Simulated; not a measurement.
**BeTe: response to strain**

Start from BeTe in the zinc blende structure (space group F-43m, No. 216).

```
BeTe
1.0
    0.00000     2.83176     2.83176
    2.83176     0.00000     2.83176
    2.83176     2.83176     0.00000
Be Te
1 1
Direct
  0.00000   0.00000   0.00000
  0.25000   0.25000   0.25000
```

Cartesian axes are those of the cell as printed.

Strains are applied to the cell and any free atomic positions relax.

All numbers come from PBE/PAW, no spin-orbit coupling.

Notes on the quantities. energy relative to the base: free energy F; pressure: mean of the normal stresses, compression positive.

```json
[
 {"variant": "base", "band gap": "2.03 eV", "energy relative to the base": "0 meV/atom", "pressure": "0.1 kbar"},
 {"variant": "uniaxial strain ε_zz = −3.00 %", "band gap": "1.71 eV", "energy relative to the base": "+6.3 meV/atom", "pressure": "18.3 kbar"},
 {"variant": "uniaxial strain ε_zz = −2.50 %", "band gap": "1.77 eV", "energy relative to the base": "+4.4 meV/atom", "pressure": "15.1 kbar"},
 {"variant": "uniaxial strain ε_zz = −2.00 %", "band gap": "1.82 eV", "energy relative to the base": "+2.8 meV/atom", "pressure": "11.9 kbar"},
 {"variant": "uniaxial strain ε_zz = −1.50 %", "band gap": "1.87 eV", "energy relative to the base": "+1.6 meV/atom", "pressure": "8.9 kbar"},
 {"variant": "uniaxial strain ε_zz = +0.50 %", "band gap": "2.02 eV", "energy relative to the base": "+0.2 meV/atom", "pressure": "-2.7 kbar"},
 {"variant": "uniaxial strain ε_zz = +1.00 %", "band gap": "2.01 eV", "energy relative to the base": "+0.7 meV/atom", "pressure": "-5.4 kbar"},
 {"variant": "uniaxial strain ε_zz = +1.50 %", "band gap": "2.00 eV", "energy relative to the base": "+1.5 meV/atom", "pressure": "-8.1 kbar"},
 {"variant": "uniaxial strain ε_zz = +2.50 %", "band gap": "1.99 eV", "energy relative to the base": "+4.2 meV/atom", "pressure": "-13.2 kbar"},
 {"variant": "uniaxial strain ε_zz = +3.00 %", "band gap": "1.98 eV", "energy relative to the base": "+6.0 meV/atom", "pressure": "-15.7 kbar"}
]
```

Spin-orbit coupling, missing from the scalar runs, can matter with Te. Stability against distortions was not tested.
